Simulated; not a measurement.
A structure of (Bi,Sb) alloy cell BiSb7 (arsenic (A7) type start) off equilibrium:

```
CELL_PARAMETERS angstrom
      8.75675     5.05571     3.84531
     -8.75675     5.05571     3.84531
      0.00000   -10.11143     3.84531
ATOMIC_POSITIONS crystal
  Sb 0.23391 0.48391 0.98391
  Sb 0.23391 0.73391 0.73391
  Sb 0.23391 0.98391 0.48391
  Sb 0.48391 0.23391 0.98391
  Sb 0.23391 0.23391 0.23391
  Sb 0.48391 0.48391 0.73391
  Sb 0.48391 0.73391 0.48391
  Sb 0.73391 0.98391 0.98391
  Sb 0.48391 0.98391 0.23391
  Sb 0.73391 0.23391 0.73391
  Sb 0.73391 0.48391 0.48391
  Sb 0.98391 0.73391 0.98391
  Sb 0.73391 0.73391 0.23391
  Sb 0.98391 0.98391 0.73391
  Bi 0.98391 0.23391 0.48391
  Sb 0.98391 0.48391 0.23391
  Sb 0.76609 0.01609 0.51609
  Sb 0.76609 0.26609 0.26609
  Sb 0.76609 0.51609 0.01609
  Bi 0.01609 0.76609 0.51609
  Sb 0.76609 0.76609 0.76609
  Bi 0.01609 0.01609 0.26609
  Sb 0.01609 0.26609 0.01609
  Sb 0.26609 0.51609 0.51609
  Sb 0.01609 0.51609 0.76609
  Sb 0.26609 0.76609 0.26609
  Sb 0.26609 0.01609 0.01609
  Sb 0.51609 0.26609 0.51609
  Bi 0.26609 0.26609 0.76609
  Sb 0.51609 0.51609 0.26609
  Sb 0.51609 0.76609 0.01609
  Sb 0.51609 0.01609 0.76609
```

Computed with PBE+D3(BJ) (plane waves to 420 eV, PAW). Scalar-relativistic, without spin–orbit coupling. Its k-point mesh 4×4×4, Fermi–Dirac width 0.05 eV.

What forces act on the atoms (eV/Å, in the order given), and what is the pressure?


| atom | Fx | Fy | Fz |
|---|---|---|---|
| Sb1 | -0.305 | -0.182 | 0.100 |
| Sb2 | 0.296 | -0.174 | 0.101 |
| Sb3 | 0.371 | 0.215 | 0.213 |
| Sb4 | 0.304 | -0.173 | 0.084 |
| Sb5 | 0.006 | 0.355 | 0.083 |
| Sb6 | 0.009 | 0.353 | 0.095 |
| Sb7 | -0.002 | 0.011 | -0.122 |
| Sb8 | -0.064 | 0.035 | -0.205 |
| Sb9 | 0.003 | -0.001 | -0.124 |
| Sb10 | -0.004 | -0.013 | -0.131 |
| Sb11 | -0.010 | -0.069 | -0.213 |
| Sb12 | 0.057 | 0.037 | -0.207 |
| Sb13 | -0.069 | -0.037 | -0.295 |
| Sb14 | -0.301 | -0.259 | -0.001 |
| Bi15 | -0.399 | -0.136 | 0.458 |
| Sb16 | 0.058 | 0.041 | -0.215 |
| Sb17 | -0.023 | -0.358 | -0.077 |
| Sb18 | -0.302 | 0.165 | -0.085 |
| Sb19 | 0.006 | 0.006 | 0.108 |
| Bi20 | 0.018 | -0.011 | -0.322 |
| Sb21 | -0.006 | -0.009 | 0.125 |
| Bi22 | 0.316 | 0.203 | -0.550 |
| Sb23 | -0.001 | 0.011 | 0.147 |
| Sb24 | 0.011 | 0.081 | 0.229 |
| Sb25 | -0.057 | -0.045 | 0.228 |
| Sb26 | 0.021 | 0.009 | 0.143 |
| Sb27 | 0.009 | 0.009 | 0.146 |
| Sb28 | -0.001 | 0.000 | 0.138 |
| Bi29 | 0.083 | -0.048 | -0.223 |
| Sb30 | -0.007 | -0.015 | 0.116 |
| Sb31 | -0.014 | 0.001 | 0.122 |
| Sb32 | -0.003 | -0.002 | 0.136 |

Pressure: -1.69 GPa.
